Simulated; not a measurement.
Cell and atoms of molten Si$_{24}$O$_{47}$H: The frame is taken from the liquid, at a set temperature of 3500 K (mean kinetic temperature of the stretch 3573 K), run with the CHGNet potential and a short-range wall. O atoms were pushed apart under 1.9 Å during the dynamics, to hinder bonds among them. The volume is set by the preparation, not predicted. It is a model cell: composition and starting density were chosen by hand, and all elements were melted together. Formal charges leave 3 electrons over. Levels lie close to the Fermi energy in this frame, and no moments were tried. The stretch lasted under a few ps.

```
HO47Si24
1.0
   10.25996     0.00000     0.00000
    0.00000    10.25996     0.00000
    0.00000     0.00000    10.25996
Si O H
24 47 1
Direct
  0.47555   0.20792   0.34679
  0.66951   0.95250   0.07399
  0.96088   0.62982   0.45847
  0.24520   0.10952   0.43934
  0.10408   0.39319   0.32457
  0.86377   0.32948   0.15168
  0.14514   0.00794   0.66173
  0.36184   0.47709   0.74219
  0.76203   0.11379   0.58812
  0.37294   0.20904   0.88600
  0.58268   0.97318   0.77716
  0.06592   0.58491   0.71361
  0.95467   0.95103   0.42294
  0.82811   0.49990   0.89673
  0.88103   0.32722   0.66546
  0.43942   0.48587   0.45571
  0.24650   0.57976   0.17032
  0.58510   0.78773   0.24219
  0.70608   0.54647   0.32086
  0.97134   0.03160   0.13848
  0.58356   0.69268   0.84836
  0.32376   0.75858   0.36465
  0.33341   0.89367   0.86064
  0.26696   0.06261   0.10919
  0.31750   0.19875   0.05007
  0.35535   0.36373   0.85207
  0.83903   0.16490   0.13728
  0.24309   0.10951   0.60905
  0.44102   0.35531   0.33482
  0.10315   0.06217   0.06493
  0.31365   0.08903   0.27344
  0.97067   0.33811   0.24812
  0.60006   0.78850   0.05112
  0.79615   0.27761   0.53216
  0.97342   0.56967   0.83300
  0.44000   0.97165   0.77998
  0.63651   0.05411   0.64485
  0.42375   0.76830   0.87709
  0.40639   0.41396   0.58871
  0.23030   0.56210   0.76817
  0.56172   0.17738   0.22824
  0.79623   0.98871   0.46837
  0.51120   0.56557   0.76857
  0.00718   0.01681   0.29151
  0.85140   0.89331   0.06929
  0.89198   0.38285   0.99427
  0.05656   0.66474   0.58808
  0.33482   0.94427   0.01312
  0.99639   0.42326   0.62969
  0.05024   0.97150   0.53436
  0.64416   0.03873   0.91717
  0.02902   0.52972   0.36650
  0.81871   0.55595   0.42871
  0.40817   0.14834   0.48412
  0.22981   0.71930   0.25986
  0.54783   0.54027   0.35671
  0.43384   0.80603   0.27945
  0.65395   0.94201   0.21815
  0.22318   0.42369   0.21161
  0.19053   0.91471   0.79927
  0.34983   0.61945   0.06794
  0.79024   0.40909   0.76739
  0.72249   0.68946   0.25330
  0.28954   0.85910   0.47406
  0.35479   0.62132   0.46130
  0.16614   0.27392   0.41847
  0.71072   0.39634   0.21631
  0.94583   0.78406   0.40572
  0.90768   0.15585   0.68401
  0.68591   0.59197   0.94403
  0.65153   0.83001   0.79325
  0.63105   0.10948   0.24916
```

The numbers are results of PBE, scalar-relativistic without spin-orbit coupling (plane waves to 420 eV, PAW), not measurements. Sampling: the zone centre alone; Fermi-Dirac width 0.1 eV; no spin polarisation, though the count of electrons is odd. One k-point is coarse where levels lie close to the Fermi energy, as here: forces can move by some tenths of an eV/Å on a denser mesh.

**Question.** What static pressure (without the ions' kinetic part) does the frame have on this sampling and cutoff?

**Answer.** -3.17 GPa

**Question.** What forces act on the atoms?

**Answer.** 
```
atom     Fx     Fy      Fz
----  -----  -----  ------
Si1   -4.36  -0.30    2.64
Si2    4.15  -3.94  -11.04
Si3   -1.46   3.25   -0.64
Si4    2.69   2.11   -0.54
Si5   -0.26  -2.08   -0.07
Si6   -7.38  -1.42   -4.05
Si7   -1.73  -2.75    1.68
Si8    3.81   1.84   -0.22
Si9    6.58   1.73   -2.71
Si10  -0.43   0.35    1.53
Si11   7.74   0.51    1.81
Si12   2.94  -6.32    1.79
Si13  -5.33  -4.18   -1.48
Si14  -0.86  -0.33   -0.71
Si15  -0.74  -2.07   -1.09
Si16  -1.48  -0.62   -2.63
Si17   2.25   1.11   -0.56
Si18   2.55   0.01   -5.95
Si19  -0.85  -3.21   -1.98
Si20  -6.96  -0.55   -1.54
Si21  -3.72  -0.21    2.38
Si22  -0.77  -1.09    9.15
Si23   1.89  -2.19    2.52
Si24   0.19  -0.07   -0.90
O25    0.63   0.90   -1.84
O26   -0.05   0.19   -0.27
O27    2.04  -0.97   -0.33
O28   -0.79   0.82    0.23
O29   -1.36   1.83    1.98
O30    2.06  -0.18    0.47
O31   -1.49  -0.64   -1.17
O32    5.82   0.62    3.66
O33    0.12   2.96    2.57
O34   -2.48  -1.44    0.25
O35   -2.42   1.10    2.62
O36   -5.64   2.09   -2.51
O37   -2.18  -0.76    2.32
O38    0.55  -2.23   -0.78
O39   -0.60   0.21    2.78
O40   -3.09   0.43   -1.91
O41    3.33  -2.35   -1.05
O42    1.81   2.33    1.19
O43   -1.24  -0.24   -0.55
O44    0.20  -0.01    0.04
O45    0.65   4.49    1.16
O46   -1.09   1.63    1.70
O47   -1.22   1.59   -2.15
O48   -1.61   1.81    2.39
O49    2.34   1.83    0.32
O50    3.35   1.05    4.55
O51   -0.13  -0.56    2.43
O52    4.31  -1.54   -1.16
O53   -0.52   0.24    2.27
O54    1.67   0.12   -3.07
O55   -5.95  -3.96   -4.25
O56    4.14   2.04    0.65
O57    7.35   1.46   -2.67
O58   -1.96   0.19    7.79
O59   -1.98   2.14    1.01
O60   -1.93   0.89   -2.88
O61   -0.81  -1.20   -0.05
O62   -0.58  -0.06    0.68
O63   -2.90   1.57    0.29
O64   -0.99   2.22    0.60
O65   -0.59  -0.24   -1.10
O66   -0.34  -0.24   -0.76
O67    3.42   2.34    0.65
O68    0.02   0.21    0.07
O69   -1.37   0.11    0.66
O70    3.37  -0.93   -2.25
O71    0.52  -2.14   -1.42
H72   -0.82   0.74   -0.52
```
(forces in eV/Å)
